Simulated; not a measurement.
Take CdSiP$_{2}$ in the chalcopyrite structure (space group I-42d, No. 122; a = 5.6441 Å, c = 10.5000 Å) as the base. Axes: x, y, z lie along a, b, c of the conventional cell.

Now apply this change: uniaxial strain ε_zz = +0.90 %, all other strain components held at zero, atoms relaxed at fixed cell.

Levels (PAW): PBEsol (420 eV, spin-orbit coupling left out); HSE06 (420 eV, spin-orbit coupling left out).

The geometry is relaxed with PBEsol.

PBEsol band gap: 1.31 eV

With HSE06 at the same geometry, the band gap grows by 0.757 eV to 2.06 eV.

Single points use the geometry relaxed with PBEsol. Stability against distortions was not tested.
